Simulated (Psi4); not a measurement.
Psi4 1.11, BP86/def2-svpd: Be(H)(iPr) ([BeH][CH](C)C), 12 atoms. The geometry is a generated start, not checked to be a minimum at this level.

```yaml
task: energy
method: bp86
basis: def2-svpd
memory: 3 GB
maxiter: 100
keys_of_the_molecule_block: symmetry c1
scf_type: df (default)
guess: auto, which took SAD (default)
scf_initial_accelerator: adiis (default)
e_convergence: 1e-06 (default)
d_convergence: 1e-06 (default)
dft_radial_points: 75 (default)
dft_spherical_points: 302 (default)
basis_functions: 136
grid_points: 257855
```

```xyz
12

Be    -0.0459     0.5467     1.8348
H      0.1469     0.7103     3.0918
C     -0.3215     0.3115     0.1315
C     -0.6757    -1.1490    -0.2081
C      0.8651     0.7315    -0.7563
H     -1.1732     0.8994    -0.2475
H     -0.8799    -1.2606    -1.2761
H      0.1434    -1.8221     0.0433
H     -1.5563    -1.4779     0.3406
H      1.1083     1.7839    -0.6158
H      0.6333     0.5779    -1.8133
H      1.7555     0.1486    -0.5248
```

One run each on 2 threads. Values of diis_max_vecs tried: 3, 6, 10 (default), 20.

**Question.** Which value of diis_max_vecs needs the fewest SCF iterations, and what happens away from it?

**Answer.** Fewest SCF iterations, within one of each other: 6 with 10, 10 (default) with 9, 20 with 9. The count rises to 16 at 3. All converge to one solution.

| diis_max_vecs | SCF iterations | end |
|---|---|---|
| 3 | 16 | same solution |
| 6 | 10 | same solution |
| 10 (default) | 9 | same solution |
| 20 | 9 | same solution |
